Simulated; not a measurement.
Reference: Ir (Fm-3m), PBEsol, DFPT electron-phonon coupling, linearised Boltzmann equation (plane waves, PAW, scalar-relativistic); axes and stresses refer to this cell.

```
Ir
1.0
    0.00000     1.91493     1.91493
    1.91493     0.00000     1.91493
    1.91493     1.91493     0.00000
Ir
1
Direct
  0.00000   0.00000   0.00000
```

- electron-phonon coupling λ = 0.40
- resistivity at 300 K = 4.4 μΩ·cm
- logarithmic mean phonon energy = 18.4 meV

Q: Change: functional LDA, with the cell relaxed anew in LDA (the reference cell is relaxed in PBEsol). What happens to electron-phonon coupling λ, resistivity at 300 K, logarithmic mean phonon energy?

A: electron-phonon coupling λ moves little, to 0.40; resistivity at 300 K decreases to 4.2 μΩ·cm; logarithmic mean phonon energy moves little, to 18.7 meV.

Metals; harmonic phonons alone scatter; means over directions. Halving the electron mesh moves these values by up to 6 %; q meshes are mostly untested. Spin-orbit coupling is left out unless a row names it.
